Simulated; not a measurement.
A self-consistent single point of BeBr2 (Ibam, 6 atoms in the cell) with the unnamed code.

Level of theory: HSE06, default PAW files made with PBE (plane waves; the unnamed code).

```
CELL_PARAMETERS angstrom
     -2.90125     5.35407     2.81233
      2.90125    -5.35407     2.81233
      2.90125     5.35407    -2.81233
ATOMIC_POSITIONS crystal
  Be 0.25000 0.25000 0.00000
  Be 0.75000 0.75000 0.00000
  Br 0.11339 0.20952 0.32291
  Br 0.88661 0.79048 0.67709
  Br 0.38661 0.70952 0.09613
  Br 0.61339 0.29048 0.90387
```

Reference input (self-consistent single point, DFT, HSE06, plane waves, default PAW files made with PBE): basis.ecutwfc = 420 eV; kpoints.mp_grid.grid = 3 3 3; hamiltonian.xc = hse06; hamiltonian.pseudopotentials = {kind: paw} (the program's default PAW files); scf.occupations.method = fixed. This run's input differs from it in these lines:

Unnamed-code input:
```diff
@@ -14,3 +14,3 @@
 basis:
-  ecutwfc: 420.0
+  ecutwfc: 380.0
 kpoints:
```

Output, abridged:

```
   [... inner SCF lines left out ...]
SCF 1 stopped early in 3 iterations: F = -11324.417625 eV  dr2 = 2.94e-5
Functional: x = pbe(κ = 0.804, μ = 0.2195149727645171) + 0.25 (exact − pbe) at short range (hse, ω = 0.20786987370883472 Å⁻¹), c = pbe(β = 0.06672455060314922); HSE06 as pw.x's `hse` composes it (authors' and Libxc's form: `xc: wpbeh`)
Exchange kernel: α = 0.2500, screened, ω = 0.2079 Å⁻¹, Wigner–Seitz truncation, v(0) = 1040.7318 eV·Å³, q-mesh 3×3×3, nearest image of the exchange supercell L = 16.87 Å, pair-density grid 24×24×24, without the augmentation charges, whose exchange [...]
   [... lines left out ...]
hybrid outer 2: dexx = +4.513e-7 eV, tail = 1.11e-8 eV, Δε = 2.98e-4 eV (about 5.23e-6 eV left of the loop's levels), ΔF = 2.85e-3 eV/Å (tail 1.40e-3)
Exchange kernel: α = 0.2500, screened, ω = 0.2079 Å⁻¹, Wigner–Seitz truncation, v(0) = 1040.7318 eV·Å³, q-mesh 3×3×3, nearest image of the exchange supercell L = 16.87 Å, pair-density grid 24×24×24, without the augmentation charges, whose exchange [...]
SCF 4 converged in 2 iterations: F = -11332.458144 eV  dr2 = 5.27e-11
hybrid outer 3: dexx = +1.927e-10 eV, tail = 1.20e-10 eV, Δε = 1.42e-5 eV (about 1.28e-6 eV left of the loop's levels), ΔF = 3.50e-5 eV/Å (tail 2.37e-5)
the search or the solves at the SCF's close seem to have found levels that the self-consistency loop had missed (the run counts 1) …
hybrid SCF converged: 3 outer / 13 inner (+3 warm-up), last move |dexx| = 1.93e-10 eV, tail = 1.20e-10 eV
Stability not checked (fock_operator)
Free energy (F): -11332.458144 eV
Frozen-core exchange: fock
Internal energy: -11332.458144 eV  (E = F + TS)
E sigma→0 (E₀):  -11332.458144 eV
Fermi energy:    -0.418277 eV
--- Forces (eV/Å), atoms counted from 1 ---
   [... lines left out ...]
  atom   6  Br     0.35849027    -0.35845298    -0.00000000
--- Stress (GPa, compression-positive) ---
       -1.066986      -0.000000      -0.000000
       -0.000000      -1.018390      -0.000000
       -0.000000      -0.000000      -1.611915
  P = ⅓ Tr σ = -1.2324 GPa (-12.324 kbar)
  The stress holds the Pulay correction. Without it, at fixed plane waves, as pw.x and ABINIT print it: P = -1.2913 GPa
```

The run converged, with 16 iterations in all over 4 SCF loops. Against the reference run the free energy rises by 1.5 meV/atom, the pressure hardly changes (-1.24 to -1.23 GPa), the largest force hardly changes (0.508 to 0.507 eV/Å) and the gap on the mesh stays at 6.441 eV.

The starting cell comes from a database of computed structures (which also holds hypothetical and non-ambient phases and stackings), without a prior relaxation at this level. Its lattice was rescaled by a random factor within 2.5 % of one. The unnamed code's pressure includes its estimate of the finite-basis (Pulay) stress. The cutoff lies below the one recommended for these files.

Cost on one core of a shared machine: roughly 70 s.
